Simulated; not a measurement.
A structure of rock-salt TaN (1 1 1) on 3C silicon carbide (1 1 1) (film strained to the substrate, started from cuts of the bulks and a machine-learned relaxation) off equilibrium:

```
CELL_PARAMETERS angstrom
      3.09713     0.00000     0.00847
      1.54856     2.68219    -0.01364
     -0.57471     0.04803    26.95278
ATOMIC_POSITIONS crystal
  C  0.89179 0.05485 0.07280
  C  0.25173 0.38320 0.16623
  C  0.61042 0.71385 0.25983
  C  0.95223 0.05673 0.35284
  C  0.28857 0.39558 0.44437
  C  0.62100 0.72384 0.53182
  Si 0.54758 0.72446 0.04911
  Si 0.91370 0.04962 0.14349
  Si 0.27347 0.37947 0.23698
  Si 0.61652 0.72201 0.33059
  Si 0.95285 0.06164 0.42402
  Si 0.28640 0.39025 0.51640
  N  0.57782 0.17722 0.63362
  N  0.89489 0.53111 0.72068
  N  0.21568 0.87647 0.81554
  N  0.58152 0.20070 0.91229
  Ta 0.25580 0.83948 0.66493
  Ta 0.51495 0.24029 0.76848
  Ta 0.88748 0.53842 0.86465
  Ta 0.27594 0.85939 0.95855
```

These are PBE (plane waves to 420 eV, PAW) values and carry that method's errors. Spin–orbit coupling is left out; the runs are not spin-polarised. Its k-point mesh 12×12×1, Fermi–Dirac width 0.05 eV.

Task: What forces act on the atoms (eV/Å, in the order given), and what is the pressure?

Result: 
```json
[
 {"atom": "C1", "Fx": "-0.372", "Fy": "0.214", "Fz": "0.518"},
 {"atom": "C2", "Fx": "0.003", "Fy": "-0.003", "Fz": "0.277"},
 {"atom": "C3", "Fx": "-0.047", "Fy": "0.042", "Fz": "0.191"},
 {"atom": "C4", "Fx": "-0.039", "Fy": "-0.006", "Fz": "0.331"},
 {"atom": "C5", "Fx": "-0.025", "Fy": "0.009", "Fz": "0.229"},
 {"atom": "C6", "Fx": "-0.023", "Fy": "0.050", "Fz": "-0.135"},
 {"atom": "Si7", "Fx": "0.837", "Fy": "-0.519", "Fz": "0.529"},
 {"atom": "Si8", "Fx": "0.061", "Fy": "-0.018", "Fz": "-0.231"},
 {"atom": "Si9", "Fx": "-0.043", "Fy": "0.049", "Fz": "-0.230"},
 {"atom": "Si10", "Fx": "-0.031", "Fy": "-0.017", "Fz": "-0.399"},
 {"atom": "Si11", "Fx": "0.022", "Fy": "-0.050", "Fz": "-0.801"},
 {"atom": "Si12", "Fx": "0.036", "Fy": "-0.011", "Fz": "0.826"},
 {"atom": "N13", "Fx": "-0.265", "Fy": "0.148", "Fz": "-0.673"},
 {"atom": "N14", "Fx": "-0.504", "Fy": "0.394", "Fz": "-1.004"},
 {"atom": "N15", "Fx": "-0.059", "Fy": "0.394", "Fz": "0.746"},
 {"atom": "N16", "Fx": "-0.070", "Fy": "-0.021", "Fz": "-0.049"},
 {"atom": "Ta17", "Fx": "0.213", "Fy": "-0.127", "Fz": "1.372"},
 {"atom": "Ta18", "Fx": "0.696", "Fy": "-0.883", "Fz": "-0.017"},
 {"atom": "Ta19", "Fx": "0.115", "Fy": "-0.004", "Fz": "-0.144"},
 {"atom": "Ta20", "Fx": "-0.506", "Fy": "0.357", "Fz": "-1.337"}
]
```

Pressure: 3.22 GPa.
